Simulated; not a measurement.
Question: Name crystals whose logarithmic mean phonon energy lies between 23 and 37 meV and whose resistivity at 300 K lies between 12.2 and 19.1 μΩ·cm, by PBEsol, DFPT electron-phonon coupling, linearised Boltzmann equation.

Answer: Many crystals can fit; among those computed here:
- W$_{2}$CoB$_{2}$ (Immm): 29 meV, 18.3 μΩ·cm
- NbO (Pm-3m): 27 meV, 14.7 μΩ·cm

Metals; harmonic phonons alone scatter; means over directions. Halving the electron mesh moves these values by up to 6 %; q meshes are mostly untested. Some of the runs warned that the eigensolver left states short of its tolerance. Spin-orbit coupling is left out.

Formula and space group known from diffraction (Crystallography Open Database), not checked to be the room-temperature form: NbO (Pm-3m), W2CoB2 (Immm). Treated as nonmagnetic (a ferromagnetic start lost its moment, other orders weren't tried): W2CoB2 (Immm). The missing spin-orbit coupling matters most for W2CoB2 (Immm).
